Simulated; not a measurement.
**Effect of uniaxial strain ε_zz = −2.50 % on NaCl**

The reference is NaCl in the rock salt structure (space group Fm-3m, No. 225; a = 5.696 Å). Axes: x, y, z lie along the cube axes.

The change: the cell is compressed by 2.50 % along z with no lateral relaxation, atoms relaxed at fixed cell.

Level of theory: PBE (PAW; 420 eV plane waves; scalar-relativistic without spin-orbit coupling). k-mesh 10×10×10 (Γ-centred); smearing 0.05 eV (Fermi–Dirac).

```json
[
 {"quantity": "space group", "base": "Fm-3m (No. 225)", "changed": "I4/mmm (No. 139)", "shift": "–"},
 {"quantity": "shortest interatomic distance", "base": "2.848 Å", "changed": "2.777 Å", "shift": "-0.071 Å"},
 {"quantity": "energy relative to the base (free energy F)", "base": "0 meV/atom", "changed": "+2.4 meV/atom", "shift": "+2.4 meV/atom"},
 {"quantity": "pressure (mean of the normal stresses, compression positive)", "base": "0.00 GPa", "changed": "0.68 GPa", "shift": "+0.68 GPa"},
 {"quantity": "band gap", "base": "5.00 eV", "changed": "5.09 eV", "shift": "+0.09 eV"},
 {"quantity": "gap character", "base": "direct at Γ", "changed": "direct at Γ", "shift": "–"},
 {"quantity": "electron mass", "base": "0.40 mₑ (at Γ)", "changed": "0.40 mₑ (at Γ)", "shift": "–"},
 {"quantity": "valence-band top at Γ (three highest levels, from the VBM)", "base": "0.00, 0.00, 0.00 eV", "changed": "0.00, 0.00, -0.02 eV", "shift": "–"},
 {"quantity": "stress (xx, yy, zz, yz, xz, xy; compression positive)", "base": "–", "changed": "(0.32, 0.32, 1.41, 0.00, 0.00, 0.00) GPa", "shift": "–"}
]
```

Final structure:

```
CELL_PARAMETERS angstrom
      0.00000     2.84777     2.77658
      2.84777     0.00000     2.77658
      2.84777     2.84777     0.00000
ATOMIC_POSITIONS crystal
  Na 0.00000 0.00000 0.00000
  Cl 0.50000 0.50000 0.50000
```

Effective masses come from finite differences of ±0.01 Å⁻¹. Whether these cells are dynamically stable was not tested. Labels are those of the standard path for the cell's own space group.
